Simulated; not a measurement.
zinc blende InAs, (001) cell, strained to InP +3.0% (held in plane at the lattice of InP strained by +3 %): strain -0.77 and -0.77 % in plane, +0.77 % along the normal after relaxing.

```xyz
4
Lattice="4.3412 0.0000 0.0000 0.0000 4.3412 0.0000 0.0000 0.0000 6.2347" Properties=species:S:1:pos:R:3 pbc="T T T"
In     0.0000     0.0000     0.0000
As     2.1706     0.0000     1.5587
In     2.1706     2.1706     3.1174
As     0.0000     2.1706     4.6760
```

Values marked by level come from PBE (plane waves to 420 eV, PAW); r2SCAN (plane waves to 500 eV, PAW); PBE with spin-orbit coupling (plane waves to 420 eV, PAW); HSE06 (plane waves to 420 eV, PAW); HSE06 with spin-orbit coupling (plane waves to 420 eV, PAW). Geometries and values that name no level are of the first. Values not marked SOC have no spin–orbit coupling; PBE gaps are too small against experiment. Its k-point mesh 7×7×5, Fermi–Dirac width 0.01 eV. HSE06 ran on meshes of its own (5×5×3, 4×4×3); its edges and gaps are taken over the mesh and over extra points off it, mostly where PBE has its edges.

All levels ran on one geometry.

```
level       mesh    gap (eV)  valence edge over the mean potential (eV)  conduction edge (eV)
---------  -----  ----------  -----------------------------------------  --------------------
PBE        7×7×5  under 0.05                                          –                     –
r2SCAN     7×7×5  under 0.05                                          –                     –
HSE06      5×5×3  (withheld)                                 (withheld)            (withheld)
PBE+SOC    7×7×5  under 0.05                                          –                     –
HSE06+SOC  4×4×3  (withheld)                                          –                     –
```

Complete the blanks.


- HSE06, gap (eV): 0.15
- HSE06, valence edge over the mean potential (eV): 1.42
- HSE06, conduction edge (eV): 1.57
- HSE06+SOC, gap (eV): under 0.05
